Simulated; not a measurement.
## ZrS2 under a change: uniaxial strain ε_xx = −0.50 %

Start from ZrS₂ in the CdI2 type structure (space group P-3m1, No. 164; a = 3.578 Å, c = 5.540 Å; layered, stacked along the Cartesian z axis). Axes: x lies along a and z along c of the hexagonal cell.

One thing is altered: the cell is compressed by 0.50 % along x with no lateral relaxation; the atoms relax in the strained cell.

The values are results of DFT with PBEsol-D3(BJ), PAW potentials and a 420 eV plane-wave cutoff, spin-orbit coupling left out, not measurements. Settings: 11×11×6 k-points, 0.05 eV Fermi–Dirac smearing.

* **Space group**: C2/m (No. 12) (base P-3m1 (No. 164))
* **Shortest interatomic distance**: 2.531 Å (base 2.534 Å)
* **Energy relative to the base (free energy F)**: +0.2 meV/atom
* **Pressure (mean of the normal stresses, compression positive)**: 0.30 GPa (base 0.00 GPa)
* **Band gap**: 0.25 eV (base 0.29 eV)
* **Gap character**: indirect, Γ → M₂
* **Smallest direct gap**: 1.19 eV (base 1.22 eV)
* **Hole mass**: 2.2 mₑ along x, 2.1 mₑ along y, 0.17 mₑ along z (at Γ) (base 0.17 mₑ along c, 2.1 mₑ across (at Γ))
* **Valence-band top at Γ (three highest levels, from the VBM)**: 0.00, -0.33, -0.36 eV (base 0.00, -0.35, -0.35 eV)
* **Stress (xx, yy, zz, yz, xz, xy; compression positive)**: (0.73, 0.13, 0.05, -0.03, 0.00, 0.00) GPa

Final structure:

```yaml
crystal:
  lattice:
    - [3.56019, 0.00000, 0.00000]
    - [-1.78010, 3.09871, 0.00000]
    - [0.00000, 0.00000, 5.54013]
  atoms:
    - { symbol: Zr, position: [0.00000, 0.00000, 0.00000] }
    - { symbol: S, position: [0.33292, 0.66584, 0.26549] }
    - { symbol: S, position: [0.66708, 0.33416, 0.73451] }
```

Cost of the whole job for the changed cell (relaxation, final SCF and bands): very roughly 27 core-seconds.

Effective masses come from finite differences of ±0.01 Å⁻¹. Whether these cells are dynamically stable was not tested. The zero or small gap of ZrS2 can change with the level of theory. k-point labels follow each cell's own Brillouin zone.
